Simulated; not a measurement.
# Monolayer 1H MoS2 under -4 % biaxial strain

Calculation: PBE (plane waves to 420 eV, PAW).

Model: 3-atom slab, 12x12x1 mesh, Fermi-Dirac 0.025 eV, dipole correction, all atoms relaxed; held to the start's symmetry, so lower structures may exist; no spin, no spin-orbit, no U.

| Item | Result |
|---|---|
| gap of the slab on its k-mesh | 1.72 eV |
| highest filled level below the top vacuum level | 5.77 eV |
| energy released by relaxation | 0.040 eV |
| cost | very roughly 22 core-seconds |
